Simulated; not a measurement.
A bare Mo wire along [110], 31 atoms a period, stretched and compressed along its axis from its relaxed period of 4.359 Å, atoms relaxed at each length.

The numbers are results of PBE (plane waves to 420 eV, PAW), not measurements. Mesh 1×1×14. No spin polarisation, so a magnetic state wasn't tested. Isolated but for its images some 11 Å away. An idealised model, cut from the bulk lattice. It keeps the symmetry and period of its start, so it need not be a minimum against all distortions. Values not marked SOC lack spin–orbit coupling. Buckling under compression is shut out by symmetry and the short period. Energies are free energies at a Fermi–Dirac width of 0.05 eV, from the unstrained cell.

```
strain (%)  energy (meV a period)  axial force (nN)
----------  ---------------------  ----------------
-3.0                         +282             -6.80
-1.5                          +71             -3.49
0.0                             0             -0.01
+1.5                          +67             +3.24
+3.0                         +261             +6.30
+6.0                        +1021            +12.23
```

The slope of the force at zero strain is 220 nN.
